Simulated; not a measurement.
## CsCl-type LiCl (model structure): properties by level of theory

```csv
level (code),lattice parameter a (Å),formation enthalpy (eV/atom)
PBE,3.281,-1.569
PBEsol,3.231,-1.616
PBE-D4,3.247,-1.666
rVV10,3.267,-1.754
r²SCAN,3.271,-1.766
```

The program's density-functional and Hartree–Fock values are scalar-relativistic unless marked +SOC, with PAW data made under PBE.

Computed values are for the static lattice.

A model structure was made by putting elements into a prototype or built by hand; it is no filed structure, need not be a known phase, and can be a saddle point held by its symmetry.

The program is a code for electronic structure.
